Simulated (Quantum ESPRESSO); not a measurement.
Input and output of a self-consistent single point for a (001) slab of BiTeBr (cut from a parent of space group no. 156; 3 atoms in the cell) (Quantum ESPRESSO).

Computed with PBE, GBRV 1.5 ultrasoft (PBE) pseudopotentials (plane waves; Quantum ESPRESSO).

```
BiBrTe
1.0
    4.33592     0.00000     0.00000
   -2.16796     3.75502     0.00000
    0.00000     0.00000    19.59460
Bi Te Br
1 1 1
Direct
  0.00000   0.00000   0.50321
  0.33333   0.66667   0.59172
  0.66667   0.33333   0.40828
```

Reference input (self-consistent single point, DFT, PBE, plane waves, GBRV 1.5 ultrasoft (PBE) pseudopotentials): ecutwfc = 40 Ry; ecutrho = 200 Ry; occupations = smearing; smearing = gaussian; degauss = 0.0147 Ry; potentials = {Bi: bi_pbe_v1.uspp.F.UPF, Te: te_pbe_v1.uspp.F.UPF, Br: br_pbe_v1.4.uspp.F.UPF}; K_POINTS = automatic 9 9 1 0 0 0; conv_thr = 1e-11 Ry; mixing_beta = 0.3. This run's input differs from it in these lines:

```diff
@@ -31,3 +31,3 @@
 K_POINTS {automatic}
-9 9 1  0 0 0
+4 4 1  0 0 0
 CELL_PARAMETERS {angstrom}
```

Log, with long lists cut:

```
     Self-consistent Calculation

     iteration #  1     ecut=    40.00 Ry     beta= 0.30

     negative rho (up, down):  4.519E-02 0.000E+00

     total energy              =    -258.70146476 Ry
     estimated scf accuracy    <       0.33663928 Ry

     iteration #  2     ecut=    40.00 Ry     beta= 0.30

     negative rho (up, down):  4.507E-02 0.000E+00

     total energy              =    -258.70904493 Ry
     estimated scf accuracy    <       0.17123254 Ry

     iteration #  3     ecut=    40.00 Ry     beta= 0.30

     negative rho (up, down):  4.475E-02 0.000E+00

     total energy              =    -258.71734231 Ry
     estimated scf accuracy    <       0.06850794 Ry

   [... 10 blocks of this kind left out ...]

     iteration # 14     ecut=    40.00 Ry     beta= 0.30

     negative rho (up, down):  4.506E-02 0.000E+00

     total energy              =    -258.72663321 Ry
     estimated scf accuracy    <          4.6E-10 Ry

     iteration # 15     ecut=    40.00 Ry     beta= 0.30

     negative rho (up, down):  4.506E-02 0.000E+00
     End of self-consistent calculation

     the Fermi energy is    -1.8071 ev

!    total energy              =    -258.72663320 Ry
     estimated scf accuracy    <          6.5E-12 Ry
     smearing contrib. (-TS)   =      -0.00000000 Ry
     internal energy E=F+TS    =    -258.72663320 Ry

     convergence has been achieved in  15 iterations

     negative rho (up, down):  4.506E-02 0.000E+00

     Forces acting on atoms (cartesian axes, Ry/au):

     atom    1 type  1   force =     0.00000000    0.00000000   -0.00518405
     atom    2 type  2   force =     0.00000000   -0.00000000    0.00226820
     atom    3 type  3   force =     0.00000000   -0.00000000    0.00291584

     Total force =     0.006366     Total SCF correction =     0.000004

     negative rho (up, down):  4.506E-02 0.000E+00
          total   stress  (Ry/bohr**3)                   (kbar)     P=       -0.41
  -0.00000106   0.00000000   0.00000000           -0.16        0.00        0.00
   0.00000000  -0.00000106  -0.00000000            0.00       -0.16       -0.00
   0.00000000  -0.00000000  -0.00000618            0.00       -0.00       -0.91

   JOB DONE.
```

The run converged in 15 iterations. Against the reference run the free energy rises by 8.2 meV/atom, the largest force goes from 0.239 to 0.133 eV/Å and the gap on the mesh goes from 1.616 to 1.834 eV.

The starting cell comes from a database of computed structures (which also holds hypothetical and non-ambient phases and stackings), without a prior relaxation at this level. The slab is cut from that crystal, and its faces are unrelaxed. Its lattice was rescaled in the plane by a random factor within 2.5 % of one. Spin-orbit coupling is off. Spin polarisation is off, though cut faces can carry moments; a gap of a slab can lie between surface states. The two faces of this cut differ, and no dipole correction was used. Another mesh or the band path of this cell gives a smaller gap, so this value is not converged in the mesh.

Cost on one core of a shared machine: roughly 50 s.
